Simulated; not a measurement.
The parent structure is ZrO₂ in the fluorite structure (space group Fm-3m, No. 225).

```yaml
crystal:
  lattice:
    - [0.00000, 2.55794, 2.55794]
    - [2.55794, 0.00000, 2.55794]
    - [2.55794, 2.55794, 0.00000]
  atoms:
    - { symbol: Zr, position: [0.00000, 0.00000, 0.00000] }
    - { symbol: O, position: [0.25000, 0.25000, 0.25000] }
    - { symbol: O, position: [0.75000, 0.75000, 0.75000] }
```

Cartesian axes are those of the cell as printed.

Level of theory: Kohn–Sham DFT with the PBE functional, run with PAW and 420 eV plane waves, without spin-orbit coupling.

For the base:

| Item | Value |
|---|---|
| Band gap | 3.32 eV |

It is then changed as follows: biaxial strain +0.92 %, plane normal [111], relaxed out of plane (Cartesian); in-plane vectors clamped, the third vector and the atoms free.

Q: What does the calculation give for the in-plane stress, out-of-plane strain and band gap after the change?

A: The mean in-plane stress (compression positive) comes out as -2.4 GPa; the out-of-plane strain is -1.11 %; the band gap shrinks by 0.02 eV to 3.30 eV.

Whether these cells are dynamically stable was not tested. This is not the structure that ZrO2 has at room temperature and ambient pressure.
